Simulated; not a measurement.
Pressure series in Ba2TaBiO6

Start from Ba₂TaBiO₆ (space group C2/m, No. 12; a = 10.3873 Å, b = 6.0086 Å, c = 6.0860 Å, α = 90.00°, β = 125.20°, γ = 90.00°; a cell from a computed database, its experimental status unchecked).

Cell and atoms are relaxed at each pressure.

All numbers come from PBEsol, no spin-orbit coupling.

```tsv
case	volume per atom	width of the top valence band	smallest direct gap
base	15.52 Å³	1.37 eV	2.44 eV
pressure −2 GPa	15.76 Å³	1.27 eV	2.49 eV
pressure −1 GPa	15.64 Å³	1.32 eV	2.46 eV
pressure 0.3 GPa	15.48 Å³	1.39 eV	2.43 eV
pressure 0.7 GPa	15.44 Å³	1.41 eV	2.42 eV
pressure 1.5 GPa	15.35 Å³	1.45 eV	2.39 eV
pressure 3 GPa	15.19 Å³	1.52 eV	2.35 eV
pressure 5 GPa	14.99 Å³	1.61 eV	2.29 eV
pressure 7.5 GPa	14.76 Å³	1.71 eV	2.22 eV
pressure 10 GPa	14.54 Å³	1.77 eV	2.15 eV
```

Spin-orbit coupling, missing from the scalar runs, can matter with Bi and Ta. Load acts through the strain it causes; cell and atoms are relaxed under it. Stability against distortions was not tested. Competing high-pressure phases were not computed.
